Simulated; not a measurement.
Reference: TiO2 (Pbca), PBEsol, rigid bands (plane waves, PAW, scalar-relativistic); axes and stresses refer to this cell.

```xyz
24
Lattice="5.1189 0.0000 0.0000 0.0000 9.1678 0.0000 0.0000 0.0000 5.4395" Properties=species:S:1:pos:R:3 pbc="T T T"
Ti     0.7065     3.4021     2.2014
Ti     4.4124     5.7657     3.2381
Ti     1.8530     5.7657     4.9211
Ti     3.2659     3.4021     0.5183
Ti     3.2659     1.1818     3.2381
Ti     1.8530     7.9860     2.2014
Ti     4.4124     7.9860     0.5183
Ti     0.7065     1.1818     4.9211
O      2.3784     2.4750     2.1256
O      2.7405     6.6928     3.3139
O      0.1810     6.6928     4.8454
O      4.9379     2.4750     0.5941
O      4.9379     2.1089     3.3139
O      0.1810     7.0589     2.1256
O      2.7405     7.0589     0.5941
O      2.3784     2.1089     4.8454
O      4.1755     0.0946     4.6323
O      0.9434     9.0732     0.8072
O      3.5029     9.0732     1.9126
O      1.6160     0.0946     3.5269
O      1.6160     4.4893     0.8072
O      3.5029     4.6785     4.6323
O      0.9434     4.6785     3.5269
O      4.1755     4.4893     1.9126
```

The electron mass along z is 0.64 mₑ and the Seebeck coefficient, n-type 1e19 cm⁻³ is -400 μV/K. The hole mass along x is 1.97 mₑ.

### Question
Change: functional PBE, cell relaxed with it. What happens to electron mass along z, Seebeck coefficient, n-type 1e19 cm⁻³, hole mass along x?

### Answer
electron mass along z increases to 0.80 mₑ; Seebeck coefficient, n-type 1e19 cm⁻³ goes up in size to -427 μV/K; hole mass along x rises to 2.1 mₑ.

Masses are for dilute carriers at 300 K, harmonic means over directions unless an axis is named. Seebeck coefficients are for the stated density at 300 K, with one relaxation time for all states and whether or not that doping can be reached. Spin-orbit coupling is left out unless a row names it. 

TiO2 (Pbca) is not the form stable at room temperature and pressure; it is a metastable, high-pressure, high- or low-temperature or hypothetical form.
